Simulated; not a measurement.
**PBE-D3(BJ) against r2SCAN+rVV10: WS2, two layers a cell, second turned by 180° and shifted by a/√3 the other way, start P6_3/mmc**

Consider WS2 (space group R3m, No. 160; a = 3.158 Å, c = 18.126 Å (hexagonal axes); layered, stacked along the Cartesian z axis).

(Cell as relaxed with PBE-D3(BJ).)

Levels (PAW, earlier PAW set): PBE-D3(BJ) (420 eV, no spin-orbit coupling); r2SCAN+rVV10 (500 eV, no spin-orbit coupling).

Each level relaxes its own structure.

```tsv
base	PBE-D3(BJ)	r2SCAN+rVV10
volume per atom	17.39 Å³	18.13 Å³
lattice parameter a	3.158 Å	3.172 Å
band gap	0.91 eV	1.16 eV
```

Modification: the layers are restacked (two layers a cell, second turned by 180° and shifted by a/√3 the other way, start P6_3/mmc; a/√3 is a third of the long diagonal of a hexagonal layer's cell, and shifts in brackets are in units of the in-plane vectors) and relaxed.

```tsv
quantity	PBE-D3(BJ)	r2SCAN+rVV10
band gap	0.88 eV	(withheld)
shift of the gap caused by the change	-0.03 eV	(withheld)
gap character (in this cell's own zone, which can be folded)	indirect, Γ → K–Γ (47 % along)	(withheld)
```

Problem. Given the PBE-D3(BJ) results, estimate those of r2SCAN+rVV10.

Solution. 
- band gap, r2SCAN+rVV10: 1.13 eV
- shift of the gap caused by the change, r2SCAN+rVV10: -0.04 eV
- gap character (in this cell's own zone, which can be folded), r2SCAN+rVV10: indirect, Γ → K–Γ (47 % along)

PBE-D3(BJ)'s band gap lies 0.25 eV below r2SCAN+rVV10's; the two agree on the gap character. Neither level is exact; r2SCAN+rVV10 is the comparison here, not a measurement.

Spin-orbit coupling, missing from the scalar runs, can matter with W. Whether these cells are dynamically stable was not tested. Labels are those of the standard path for the cell's own space group.
